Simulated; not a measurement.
The reference is AlNi in the CsCl type structure (space group Pm-3m, No. 221; a = 2.8930 Å; non-magnetic). Axes: x, y, z lie along the cube axes.

(Cell as relaxed with PBE.)

Levels (PAW): PBE (420 eV, scalar-relativistic without spin-orbit coupling); r2SCAN (500 eV, no SOC).

Each level relaxes its own structure.

| base | PBE | r2SCAN |
|---|---|---|
| volume per atom | 12.11 Å³ | 11.74 Å³ |
| lattice parameter a | 2.893 Å | 2.863 Å |
| band gap | zero | zero |

Perturbation: a free-standing slab of 5 layers (10 atoms, 2 a layer) is cut normal to [110], with 15 Å of vacuum and the in-plane cell held at bulk.

```csv
quantity,PBE,r2SCAN
excess energy per area of both faces (slab less bulk energy over the cell's area: twice a surface energy) (uncertain by up to 0.1 J/m²),3.1 J/m²,___
shortest interatomic distance,2.421 Å,___
```

Problem. Given the PBE results, estimate those of r2SCAN.

Solution. 
- excess energy per area of both faces (slab less bulk energy over the cell's area: twice a surface energy) (uncertain by up to 0.1 J/m²), r2SCAN: 3.6 J/m²
- shortest interatomic distance, r2SCAN: 2.391 Å

PBE's excess energy per area of both faces lies 0.41 J/m² below r2SCAN's; PBE's shortest interatomic distance lies 0.0305 Å above r2SCAN's (1.3 %). Neither level is exact; r2SCAN is the comparison here, not a measurement.

Slab and bulk use different k-meshes, which limits the precision of the excess energy. No phonon test of stability was made. Starting moments died away, wholly or in part, for the base; another magnetic solution may exist. The final runs are not spin-polarised.
